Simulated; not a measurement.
Start from GaP in the zinc blende structure (space group F-43m, No. 216; a = 5.438 Å).

The other end (x = 1) is GaAs in the zinc blende structure (space group F-43m, No. 216): 22.65 Å³/atom, gap 0.42 eV.

All numbers come from Kohn–Sham DFT with the PBEsol functional, run with PAW and 420 eV plane waves, scalar-relativistic without spin-orbit coupling.

For the base:

The valence-band top at Γ comes out as 0.00, 0.00, 0.00 eV, the shortest interatomic distance comes out as 2.355 Å and the band gap comes out as 1.45 eV.

One thing is altered: As replaces 33.3 % of the P, ordered in a cell of 6 atoms (starting symmetry P3m1) and fully relaxed.

Tabulated Pauling electronegativity and covalent radius: P 2.19, 1.07 Å; As 2.18, 1.19 Å.

Starting cell:

```
CELL_PARAMETERS angstrom
     -2.75697     0.00000    -2.75697
      2.75697    -2.75697     0.00000
     -5.51393    -5.51393     5.51393
ATOMIC_POSITIONS crystal
  As 0.00000 0.00000 0.75000
  P  0.33333 0.66667 0.41667
  P  0.66667 0.33333 0.08333
  Ga 0.00000 0.00000 0.00000
  Ga 0.33333 0.66667 0.66667
  Ga 0.66667 0.33333 0.33333
```

### Question
How does this affect the valence-band top at Γ?

### Answer
The valence-band top at Γ (three highest levels, from the VBM) becomes 0.00, 0.00, -0.14 eV (base: 0.00, 0.00, 0.00 eV).

### Question
Predict the new shortest interatomic distance.

### Answer
The shortest interatomic distance falls by 0.002 Å, from 2.355 Å to 2.353 Å.

### Question
What happens to the band gap?

### Answer
The band gap drops by 0.27 eV to 1.18 eV.

These are small ordered cells, not random alloys; other orderings at the same x differ. Stability against distortions was not tested.
